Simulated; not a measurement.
Reference: C (Fd-3m), PBE, rigid bands (plane waves, PAW, scalar-relativistic); axes and stresses refer to this cell.

```yaml
crystal:
  lattice:
    - [0.00000, 1.77690, 1.77690]
    - [1.77690, 0.00000, 1.77690]
    - [1.77690, 1.77690, 0.00000]
  atoms:
    - { symbol: C, position: [0.00000, 0.00000, 0.00000] }
    - { symbol: C, position: [0.25000, 0.25000, 0.25000] }
```

- electron conductivity mass = 0.41 mₑ
- Seebeck coefficient, n-type 1e19 cm⁻³ = -365 μV/K
- Seebeck coefficient, p-type 1e19 cm⁻³ = 335 μV/K

Task: After one change the values are electron conductivity mass 0.40 mₑ; Seebeck coefficient, n-type 1e19 cm⁻³ -269 μV/K; Seebeck coefficient, p-type 1e19 cm⁻³ 176 μV/K. Name the change that produced these shifts.
A) biaxial stress in (001) of 11 GPa (compression positive)
B) uniaxial stress along [001] of -33 GPa (compression positive)
C) biaxial stress in (001) of -44 GPa (compression positive)
D) biaxial stress in (111) of -22 GPa (compression positive)

Result: C, biaxial stress in (001) of -44 GPa (compression positive)

Masses are for dilute carriers at 300 K, harmonic means over directions unless an axis is named. Seebeck coefficients are for the stated density at 300 K, with one relaxation time for all states and whether or not that doping can be reached. Spin-orbit coupling is left out unless a row names it. Stresses and pressures are the targets of the relaxation.  The structure type is held under load, also where the real crystal would transform.
